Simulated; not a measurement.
A periodic model of amorphous silicon carbide (Si24C40):

```xyz
64
Lattice="8.7855 -0.0793 0.1344 -0.0793 8.6769 -0.3384 0.1344 -0.3384 8.4322" Properties=species:S:1:pos:R:3 pbc="T T T"
Si     5.7985     3.1399     5.6819
Si     6.0776     5.0407     6.9138
Si     6.4601     8.1026     0.2105
Si     5.1417     5.8147     2.2769
Si     7.6736     4.3907     0.5237
Si     8.7961     7.8257     6.5718
Si     6.1911     6.3143     5.0486
Si     8.8308     2.7680     6.6574
Si     3.7328     0.5517     4.8268
Si     4.8000     0.3351     2.6573
Si     3.4530     6.3606     5.0810
Si     2.6223     7.3015     1.3135
Si     0.3751     6.9426     0.9269
Si     5.5605     2.8924     1.5160
Si     6.7026    -0.0490     5.7952
Si     1.9049     5.5887     7.0412
Si     3.3270     2.8461     7.2218
Si     4.6778     7.6869     7.0551
Si     7.8405     4.7642     2.9397
Si     0.6132     5.1251     4.9773
Si     7.0851     1.7875     4.2966
Si     1.3593     1.8488     3.4606
Si     7.0792     7.8568     3.0858
Si     3.9538     4.9352     8.0257
C      2.3052    -0.2951     7.7840
C      4.9489     0.5774     6.3258
C      7.7785     5.2960     7.5958
C      1.5234     2.5220     1.6305
C      2.9551     2.0822     1.5682
C      2.3890     4.8490     5.3480
C      2.9759     2.3414     4.4023
C      3.1652     8.5540    -0.0695
C      7.5980     0.8819     1.6045
C      7.6605     6.3518     3.8919
C      8.4369     3.7662     4.2574
C      3.8769     3.1192     3.5615
C      1.2450     0.6712     7.7630
C      3.5469     5.6623     1.4104
C      7.4728     2.2374     8.0791
C      3.5902     0.8726     1.2849
C      4.7981     5.4665     4.1047
C      6.4514     1.5379     2.5351
C      1.4865     2.1504     7.4609
C      0.7831     2.0761     0.3982
C      1.1019     7.8079     3.9484
C      5.7187     7.5120     1.8914
C      5.0238     1.9515     7.0015
C      8.1271     1.8829     0.6452
C      0.3658     4.9771     1.4347
C      1.5753     4.0810     1.6346
C      5.9928     2.0601     8.1615
C      1.9079     7.4358     6.3683
C      8.0740     6.7250     8.0302
C      0.1592     6.8237     4.4461
C      8.7795     2.4071     4.7352
C      6.3808     4.5224     1.8233
C      3.7632     3.1921     2.1136
C      2.3238     7.8679     4.8376
C      8.4860     8.4830     2.0741
C      0.9530     0.0749     3.2662
C      0.1536     4.7599     6.7395
C      3.1447     3.5624     5.4221
C      4.5233     3.9893     4.4903
C      2.8872     4.4201     1.7484
```

The numbers are results of PBE, scalar-relativistic without spin-orbit coupling (plane waves to 420 eV, PAW), not measurements.

Preparation: random packing, a CHGNet melt and quench, and a DFT relaxation. The hot cell started wider than the set density and was brought back towards it in steps. It is the lowest in DFT energy of 2 quenches. It is a model cell: composition and starting density were chosen by hand, and all elements were melted together. No dispersion term was used. A short ab initio anneal came between quench and relaxation. Its density started from a set value of 3.09 and ended at 2.99 g/cm³. Cooling (nominally 2100 K/ps over its main leg) ran many orders faster than in experiment, which tends to leave more defects and strain. A cell of this size samples the disorder only roughly. The volume was held where the preparation left it and the shape relaxed, at a PBE pressure of 6.5 GPa. Stress components on the final sampling reach 7.0 GPa. On a 2×2×2 Γ-centred mesh force components of up to 0.22 eV/Å stay, since the relaxation ran on one k-point at (1/4, 1/4, 1/4).

Bonds are counted up to Si-Si 2.56 Å, Si-C 2.18 Å, C-C 1.83 Å.

Question: Give the coordination numbers, mean bond lengths and angles.

Answer: 
```json
{
 "Mean coordination of Si": "4.00 (4 with 3, 16 with 4, 4 with 5)",
 "Mean coordination of C": "3.70 (12 with 3, 28 with 4)",
 "Mean C-C bond": "1.505 Å (spread 0.072 Å, 40 counted)",
 "Mean Si-C bond": "1.909 Å (spread 0.068 Å, 68 counted)",
 "Mean Si-Si bond": "2.388 Å (spread 0.079 Å, 14 counted)",
 "Bond angle at Si": "mean 105.6°, spread 19.5°",
 "Bond angle at C": "mean 110.5°, spread 14.0°"
}
```
